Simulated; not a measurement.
We consider α-phase Li3N, described by LC-ωPBE (plane waves, PAW).

Input file:

Input:
```yaml
crystal:
  lattice:
    - [1.7790963107, -3.0814852016, 0.0]
    - [1.7790963107, 3.0814852016, 0.0]
    - [0.0, 0.0, 3.8032087347]
  atoms:
    - { symbol: Li, position: [0.3333333333, 0.6666666667, 0.0] }
    - { symbol: Li, position: [0.6666666667, 0.3333333333, 0.0] }
    - { symbol: Li, position: [0.0, 0.0, 0.5] }
    - { symbol: N, position: [0.0, 0.0, 0.0] }
basis:
  ecutwfc: 460
  ecutrho_ratio: 4
  xc_grid: 2
kpoints:
  mp_grid: { grid: [9, 9, 8] }
hamiltonian:
  xc: lc_wpbe
  dispersion: none
  pseudopotentials: { kind: paw }
scf:
  occupations: { method: fermi_dirac, width: 0.01 }
output:
  forces: true
  stress: true
  eigenvalues: true
relax:
  f_tol: 0.01
  escape_saddle: false
  max_steps: 80
  cell: { stress_tol: 0.05, fix: [volume] }
```

The run printed, among other lines:

```
Relaxation: its limit of steps is 80 (relax.max_steps)
Crystal: 4 atoms, lattice volume = 41.700 Å³
Basis set: ecut = 460 eV, 925 PW (Γ), exchange–correlation on 50×50×54 points (8 copies of the dense FFT grid, shifted against one another)
Bands: 11, of which v1, the nominal top of the filled ones, is band 7 counted from 1 (6 counted from 0)
Symmetry: 24 space group operations
Space group: P6/mmm (ITA 191), of the structure as read, at distance tolerance 3.5e-5 Å
k-points: 60 of 648
SCF iter   1: F=—  HF=-999.564464 eV  |F-HF|=—  |Δ(HF+E_count)|=         —  Δρ=1.25e-3  dr2=5.19e-4
SCF iter   2: F=-999.564591 eV  HF=-999.564566 eV  |F-HF|=2.46e-5  |Δ(HF+E_count)|=   1.03e-4  Δρ=4.74e-4  dr2=4.99e-5
Crystal: 4 atoms, lattice volume = 41.700 Å³
Initial density: handed on by an earlier stage of this run
Functional: x = pbe(κ = 0.804, μ = 0.2195149727645171) + 1 (exact − pbe) at long range (ω = 0.7558904498503081 Å⁻¹), c = pbe(β = 0.06672455060314922)
  ...
Crystal: 4 atoms, lattice volume = 41.700 Å³
Crystal: 4 atoms, lattice volume = 41.700 Å³
SCF 4 converged in 5 iterations: F = -1000.862011 eV  dr2 = 6.14e-12
Crystal: 4 atoms, lattice volume = 41.700 Å³
Crystal: 4 atoms, lattice volume = 41.700 Å³
SCF 6 converged in 3 iterations: F = -1000.862013 eV  dr2 = 1.46e-11
Crystal: 4 atoms, lattice volume = 41.700 Å³
SCF 7 converged in 2 iterations: F = -1000.862014 eV  dr2 = 3.95e-12
Crystal: 4 atoms, lattice volume = 41.700 Å³
SCF iter   1: F=—  HF=-1000.862014 eV  |F-HF|=—  |Δ(HF+E_count)|=         —  Δρ=1.20e-7  dr2=3.31e-12
SCF iter   2: F=-1000.862014 eV  HF=-1000.862014 eV  |F-HF|=0.00e0  |Δ(HF+E_count)|=  9.09e-13  Δρ=5.44e-8  dr2=5.86e-13
SCF 8 converged in 2 iterations: F = -1000.862014 eV  dr2 = 5.86e-13
Free energy (F): -1000.862014 eV
Internal energy: -1000.862014 eV  (E = F + TS)
E sigma→0 (E₀):  -1000.862014 eV
Fermi energy:    2.521011 eV
--- Forces (eV/Å), atoms counted from 1 ---
  atom   1  Li     0.00000000     0.00000000     0.00000000
  atom   2  Li    -0.00000000    -0.00000000     0.00000000
  atom   3  Li     0.00000000     0.00000000     0.00000000
  atom   4  N      0.00000000     0.00000000     0.00000000
--- Stress (GPa, compression-positive) ---
        1.642059       0.000000       0.000000
        0.000000       1.642059       0.000000
        0.000000       0.000000       1.589113
  P = ⅓ Tr σ = 1.6244 GPa (16.244 kbar)
```

The cell is one volume of an energy–volume scan, off the minimum.

The PAW data were made under PBE.

The program is a quantum-chemistry and plane-wave code.
